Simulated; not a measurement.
Start from CuI in the zinc blende structure (space group F-43m, No. 216).

```xyz
2
Lattice="0.0000 3.0397 3.0397 3.0397 0.0000 3.0397 3.0397 3.0397 0.0000" Properties=species:S:1:pos:R:3 pbc="T T T"
Cu     0.0000     0.0000     0.0000
I      1.5198     1.5198     1.5198
```

Cartesian axes are those of the cell as printed.

Method: PBE/PAW, spin-orbit coupling left out.

Strains are applied to the cell and any free atomic positions relax.

One change was made to it. Results:

| quantity | base | after |
|---|---|---|
| shortest interatomic distance | 2.632 Å | 2.630 Å |
| valley order (the lowest conduction-band minima on the path, energy above the VBM, named in the base's zone) | Γ 1.10 eV; L along ⟨111⟩ 2.13 eV | Γ 1.09 eV; L along [1-11] 2.07 eV; L along [11-1] 2.18 eV |
| valence-band top at Γ (three highest levels, from the VBM) | 0.00, 0.00, 0.00 eV | 0.00, -0.01, -0.02 eV |
| energy relative to the base (free energy F) | 0 meV/atom | +0.6 meV/atom |

Name the change that was made.
(A) tensor shear ε_xy = +0.86 %
(B) tensor shear ε_xy = +1.71 %
(C) tensor shear ε_xy = +2.00 %

A, tensor shear ε_xy = +0.86 %. For comparison, the valley order in the other runs: tensor shear ε_xy = +2.00 % gives Γ 1.06 eV; L along [1-1-1] 1.99 eV; L along [111] 2.23 eV; X along [001] 2.51 eV; tensor shear ε_xy = +1.71 % gives Γ 1.07 eV; L along [1-1-1] 2.01 eV; L along [111] 2.22 eV; X along [001] 2.55 eV.

Spin-orbit coupling, missing from the scalar runs, can matter with I. The levels and masses belong to the bands next to the band gap. Whether these cells are dynamically stable was not tested. The final runs are not spin-polarised.
